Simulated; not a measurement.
SiC: response to strain

Start from SiC in the wurtzite structure (space group P6_3mc, No. 186; a = 3.0564 Å, c = 5.0158 Å).

Strains are applied to the cell and any free atomic positions relax.

Level of theory: DFT with LDA, PAW potentials and a 420 eV plane-wave cutoff, no SOC.

Candidates:
(a) isotropic strain +0.60 %
(b) isotropic strain +1.20 %
(c) isotropic strain +2.40 %
(d) isotropic strain +1.80 %
(e) isotropic strain +3.00 %

Notes on the quantities. energy relative to the base: free energy F.

Problem. Order them by energy relative to the base, highest first.

Solution. (e) isotropic strain +3.00 % (+54 meV/atom), (c) isotropic strain +2.40 % (+35 meV/atom), (d) isotropic strain +1.80 % (+20 meV/atom), (b) isotropic strain +1.20 % (+9.1 meV/atom), (a) isotropic strain +0.60 % (+2.3 meV/atom)

Stability against distortions was not tested.
